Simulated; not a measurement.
Convergence study of the plane-wave cutoff for Br (Cm, 4 atoms in the cell)

```
Br
1.0
    2.23328    -3.32499     0.00000
    2.23328     3.32499     0.00000
    0.00000     0.00000     8.69384
Br
4
Direct
  0.86100   0.86100   0.89475
  0.63900   0.63900   0.38900
  0.36100   0.36100   0.61100
  0.13900   0.13900   0.11100
```

Method of the run: PBE (plane waves, PAW).

Base settings: basis.ecutwfc = 30.9 Ry; kpoints.mp_grid.grid = 5 5 1; hamiltonian.xc = pbe; hamiltonian.pseudopotentials = {kind: paw} (the program's default PAW files); scf.occupations.method = fermi_dirac; scf.occupations.width = 0.0015 Ry.

The second cell is the first with its lattice scaled by 0.98.

The mesh stays at the base's, so the ladder's end is converged at best in this setting alone.

The first pressure column holds the program's estimate of the finite-basis (Pulay) stress, which hides part of the cutoff error; the other is without it.

Only quantities that move along the ladder and can be compared are tabulated; the gap is left out on so coarse a mesh.

The count of work is k-points × plane waves × bands × iterations; it is no time. 

The starting cell has typed, rounded lattice constants, without a prior relaxation at this level. Its lattice was rescaled by up to half a per cent. One atom was moved a little off its site on purpose. In the base run, forces exceed 1 eV/Å. The mesh is very coarse (it stands for a supercell whose shortest vector is 9 Å): a converged loop gives no converged values here.

Steps (basis.ecutwfc): 10.7 Ry; 12.5 Ry; 14 Ry; 15.4 Ry; 16.9 Ry; 18.4 Ry; 21.7 Ry; 24.6 Ry; 27.9 Ry; 30.9 Ry; 33.8 Ry; 37.1 Ry; 41.5 Ry; 46.3 Ry; 54 Ry; 61.7 Ry; 74.2 Ry.

Question: What is the coarsest basis.ecutwfc that holds the free energy within 5 meV/atom of the last step, with all finer ones?

Answer: 24.6 Ry, at 0.19 of the last step's count of work; the step before is off by 31 meV/atom.

Question: What is the coarsest basis.ecutwfc that holds the pressure within 0.05 GPa of the last step, with all finer ones?

Answer: 18.4 Ry, at 0.12 of the last step's count of work; the step before is off by 0.06 GPa.

Question: What is the coarsest basis.ecutwfc that holds the energy of the compressed cell less the first within 0.5 meV/atom of the last step, with all finer ones?

Answer: 21.7 Ry, at 0.16 of the last step's count of work; the step before is off by 0.84 meV/atom.

| basis.ecutwfc | free energy less the last step's (meV/atom) | energy of the compressed cell less the first (meV/atom) | pressure (GPa) | pressure without the Pulay estimate (GPa) | largest difference of a force vector from the last step's (eV/Å) | count of work / last |
|---|---|---|---|---|---|---|
| 10.7 Ry | 3691.05 | 45.65 | 2.30 | -37.74 | 0.195 | 0.064 |
| 12.5 Ry | 2070.60 | 62.40 | 2.37 | -26.59 | 0.162 | 0.067 |
| 14 Ry | 1203.49 | 46.42 | 2.69 | -18.23 | 0.091 | 0.081 |
| 15.4 Ry | 691.74 | 49.71 | 2.48 | -11.80 | 0.032 | 0.094 |
| 16.9 Ry | 375.36 | 36.68 | 2.45 | -6.79 | 0.025 | 0.11 |
| 18.4 Ry | 185.44 | 42.88 | 2.47 | -3.02 | 0.022 | 0.12 |
| 21.7 Ry | 30.71 | 43.94 | 2.50 | 1.16 | 0.007 | 0.16 |
| 24.6 Ry | 4.58 | 43.65 | 2.51 | 2.26 | 0.001 | 0.19 |
| 27.9 Ry | 1.14 | 43.73 | 2.51 | 2.50 | 0.001 | 0.23 |
| 30.9 Ry | 0.85 | 43.72 | 2.51 | 2.50 | 0.000 | 0.27 |
| 33.8 Ry | 0.50 | 43.73 | 2.51 | 2.50 | 0.000 | 0.30 |
| 37.1 Ry | 0.22 | 43.73 | 2.51 | 2.51 | 0.000 | 0.35 |
| 41.5 Ry | 0.13 | 43.73 | 2.51 | 2.51 | 0.000 | 0.42 |
| 46.3 Ry | 0.10 | 43.73 | 2.51 | 2.51 | 0.000 | 0.49 |
| 54 Ry | 0.08 | 43.73 | 2.51 | 2.51 | 0.000 | 0.62 |
| 61.7 Ry | 0.04 | 43.73 | 2.51 | 2.51 | 0.000 | 0.75 |
| 74.2 Ry | 0.00 | 43.73 | 2.51 | 2.51 | 0.000 | 1.0 |

The energy difference between the two cells stays within 1 meV/atom of the last step's from 18.4 Ry on, the total only from 30.9 Ry on: much of the error is common to both cells and cancels.

At the lowest cutoff the pressure without the Pulay estimate lies 40.3 GPa under the last step's, the usual sign of Pulay stress in an incomplete plane-wave basis.

Keys are those of the program.
